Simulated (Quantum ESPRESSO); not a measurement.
Worked example: self-consistent single point of GeSe (Pnma, 8 atoms in the cell) in Quantum ESPRESSO.

Method: PBE, PSlibrary ultrasoft (PBE) pseudopotentials (plane waves; Quantum ESPRESSO).

```
CELL_PARAMETERS angstrom
     11.33595     0.00000     0.00000
      0.00000     3.81408     0.00000
      0.00000     0.00000     4.69748
ATOMIC_POSITIONS crystal
  Ge 0.12910 0.25000 0.11900
  Ge 0.87090 0.75000 0.88100
  Ge 0.37090 0.75000 0.61900
  Ge 0.62910 0.25000 0.38100
  Se 0.84928 0.25000 0.51547
  Se 0.15072 0.75000 0.48453
  Se 0.65072 0.75000 0.01547
  Se 0.34928 0.25000 0.98453
```

Reference input (self-consistent single point, DFT, PBE, plane waves, PSlibrary ultrasoft (PBE) pseudopotentials): ecutwfc = 30 Ry; ecutrho = 180 Ry; occupations = smearing; smearing = gaussian; degauss = 0.000734986 Ry; potentials = {Ge: Ge.pbe-n-rrkjus_psl.1.0.0.UPF, Se: Se.pbe-n-rrkjus_psl.1.0.0.UPF}; K_POINTS = automatic 2 4 3 0 0 0; conv_thr = 1e-10 Ry; mixing_beta = 0.3. This run's input differs from it in these lines:

```diff
@@ -13,4 +13,4 @@
    ntyp = 2
-   ecutwfc = 30
-   ecutrho = 180
+   ecutwfc = 60
+   ecutrho = 360
    occupations = 'smearing'
```

The program printed (abridged):

```
     Self-consistent Calculation

     iteration #  1     ecut=    60.00 Ry     beta= 0.30

---- Real-time Memory Report at c_bands before calling an iterative solver
           202 MiB given to the printing process from OS
           139 MiB allocation reported by mallinfo(arena+hblkhd)
------------------

     Threshold (ethr) on eigenvalues was too large:
     Diagonalizing with lowered threshold

---- Real-time Memory Report at c_bands before calling an iterative solver
           269 MiB given to the printing process from OS
           151 MiB allocation reported by mallinfo(arena+hblkhd)
------------------

   [... lines left out ...]

---- Real-time Memory Report at c_bands before calling an iterative solver
           306 MiB given to the printing process from OS
           193 MiB allocation reported by mallinfo(arena+hblkhd)
------------------

     total energy              =    -130.55099841 Ry
     estimated scf accuracy    <          1.0E-09 Ry

     iteration # 13     ecut=    60.00 Ry     beta= 0.30

---- Real-time Memory Report at c_bands before calling an iterative solver
           306 MiB given to the printing process from OS
           193 MiB allocation reported by mallinfo(arena+hblkhd)
------------------
     End of self-consistent calculation

     the Fermi energy is     5.0636 ev

!    total energy              =    -130.55099841 Ry
     estimated scf accuracy    <          8.1E-11 Ry
     smearing contrib. (-TS)   =      -0.00000000 Ry
     internal energy E=F+TS    =    -130.55099841 Ry

     convergence has been achieved in  13 iterations

     Forces acting on atoms (cartesian axes, Ry/au):

     atom    1 type  1   force =    -0.00501860    0.00000000   -0.00292617
     atom    2 type  1   force =     0.00501860    0.00000000    0.00292617
     atom    3 type  1   force =     0.00501860   -0.00000000   -0.00292617
     atom    4 type  1   force =    -0.00501860    0.00000000    0.00292617
     atom    5 type  2   force =     0.00542909    0.00000000   -0.00335055
   [... lines left out ...]

     Total force =     0.017257     Total SCF correction =     0.000019

          total   stress  (Ry/bohr**3)                   (kbar)     P=        6.23
   0.00003740   0.00000000   0.00000000            5.50        0.00        0.00
   0.00000000   0.00009072   0.00000000            0.00       13.34        0.00
   0.00000000   0.00000000  -0.00000105            0.00        0.00       -0.15

   JOB DONE.
```

The run converged in 13 iterations. Against the reference run the free energy goes down by 3.3 meV/atom, the pressure moves little (0.60 to 0.62 GPa), the largest force moves little (0.167 to 0.164 eV/Å) and the gap on the mesh hardly changes (0.894 to 0.893 eV).

The starting cell comes from a database of computed structures (which also holds hypothetical and non-ambient phases and stackings), without a prior relaxation at this level. Its lattice was rescaled by a random factor within 2.5 % of one.
